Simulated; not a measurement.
# Fluorite ZrO₂ (high-temperature phase): elastic constant C12 by level of theory

No measured value is used here.

```tsv
level (code)	value (GPa)	cell (Å³/atom)
PBE	93.8	11.16
PBE-D3(BJ)	99.1	10.97
HSE06	[?]	10.86
```

Some entries are withheld; supply them.


- HSE06, value (GPa): 105

PBE, PBE-D3(BJ), HSE06: symmetry holds this phase in the static calculation, where it need not be a minimum. PBE-D3(BJ): the dispersion coefficients are held fixed in the derivatives. Each level is taken at its own relaxed cell. The program's density-functional and Hartree–Fock values are scalar-relativistic unless marked +SOC, with PAW data made under PBE.
